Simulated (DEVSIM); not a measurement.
System: Ru/ZrO2/n-GaAs capacitor, at 300 K.

```csv
layer (left to right),material,thickness (nm),Nd (cm⁻³)
1,ZrO2,20.0,-
2,GaAs,15000,1.8e15
```

Metal gate on the left, work function 4.7 eV. Fixed charge at the semiconductor interface -6e10 cm⁻² (in units of +e); no interface traps.

The device is made up for the run: typed textbook-type constants, with dimensions and the other settings drawn at random. Values at 300 K; Nc and Nv go as T^1.5, mobilities as T to minus their exponent, the gap by Varshni's rule with the affinity fixed.

| parameter | ZrO2 | GaAs |
|---|---|---|
| gap (eV) | 5.7 | 1.424 |
| affinity (eV) | 2.6 | 4.07 |
| permittivity | 25 | 12.9 |
| Nc (cm⁻³) | - | 4.7e17 |
| Nv (cm⁻³) | - | 9e18 |
| Varshni α (eV/K) | - | 0.000541 |
| Varshni β (K) | - | 204 |

Model (solved in DEVSIM): 1D Poisson equation in equilibrium, Boltzmann statistics, complete ionisation; no quantum confinement or tunnelling. Metal contacts follow the ideal Schottky-Mott rule: no Fermi-level pinning, no interface dipoles.

The temperature was swept, all else fixed.

| temperature (K) | minimum of the low-frequency capacitance (μF/cm²) | threshold voltage (band bending 2φF) (V) | flat-band voltage (V) |
|---|---|---|---|
| 250 | 0.0128 | -0.65 | 0.53 |
| 300 | 0.0135 | -0.59 | 0.49 |
| 350 | 0.0143 | -0.52 | 0.46 |
| 400 | 0.0156 | -0.45 | 0.43 |
| 450 | 0.0173 | -0.38 | 0.40 |
| 500 | … | … | 0.37 |

Complete the blanks.


- 500, minimum of the low-frequency capacitance (μF/cm²): 0.0191
- 500, threshold voltage (band bending 2φF) (V): -0.31
